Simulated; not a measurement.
The reference is Li₃Bi (space group Fm-3m, No. 225; a cell from a computed database, its experimental status unchecked).

```xyz
4
Lattice="0.0000 3.3263 3.3263 3.3263 0.0000 3.3263 3.3263 3.3263 0.0000" Properties=species:S:1:pos:R:3 pbc="T T T"
Li     4.9894     4.9894     4.9894
Li     1.6631     1.6631     1.6631
Li     3.3263     3.3263     3.3263
Bi     0.0000     0.0000     0.0000
```

Cartesian axes are those of the cell as printed.

Method: PBEsol, PAW, 420 eV (without spin-orbit coupling).

Base values:

The shortest interatomic distance comes out as 2.881 Å. The band gap comes out as 0.39 eV.

The change: the cell is compressed by 1.02 % along z with no lateral relaxation, atoms relaxed at fixed cell.

Q: What happens to the band gap?

A: The band gap shrinks by 0.02 eV (0.39 eV → 0.37 eV).

With Bi present, leaving out spin-orbit coupling can change the band edges. The compressed cell carries an imposed strain; the reference cell is relaxed. Whether these cells are dynamically stable was not tested.
